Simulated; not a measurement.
The reference is MoTe₂ in the 2H-MoS2 type structure (space group P6_3/mmc, No. 194; a = 3.497 Å, c = 13.697 Å; layered, stacked along the Cartesian z axis). Axes: x lies along a and z along c of the hexagonal cell.

(Cell as relaxed with PBE-D3(BJ).)

Levels (PAW, earlier PAW set): PBE-D3(BJ) (420 eV, no SOC); r2SCAN+rVV10 (500 eV, spin-orbit coupling left out).

Each level relaxes its own structure.

```tsv
base	PBE-D3(BJ)	r2SCAN+rVV10
volume per atom	24.17 Å³	25.68 Å³
lattice parameter a	3.497 Å	3.542 Å
band gap	0.60 eV	0.87 eV
```

The change: uniaxial strain ε_yy = +3.80 %, all other strain components held at zero, atoms relaxed at fixed cell.

```tsv
quantity	PBE-D3(BJ)	r2SCAN+rVV10
band gap	0.55 eV	0.73 eV
valence-band top at Γ (three highest levels, from the VBM)	0.00, -0.13, -1.07 eV	0.00, -0.44, -0.89 eV
smallest direct gap	0.94 eV	0.96 eV
shift of the gap caused by the change	-0.06 eV	-0.14 eV
```

PBE-D3(BJ)'s band gap lies 0.18 eV below r2SCAN+rVV10's; PBE-D3(BJ)'s smallest direct gap lies 0.02 eV below r2SCAN+rVV10's; PBE-D3(BJ)'s shift of the gap caused by the change lies 0.086 eV above r2SCAN+rVV10's. Neither level is exact; r2SCAN+rVV10 is the comparison here, not a measurement.

With Te present, leaving out spin-orbit coupling can change the band edges. Whether these cells are dynamically stable was not tested. The program warned that a D3 coordination switch lies within reach, so dispersion energies are less smooth here.
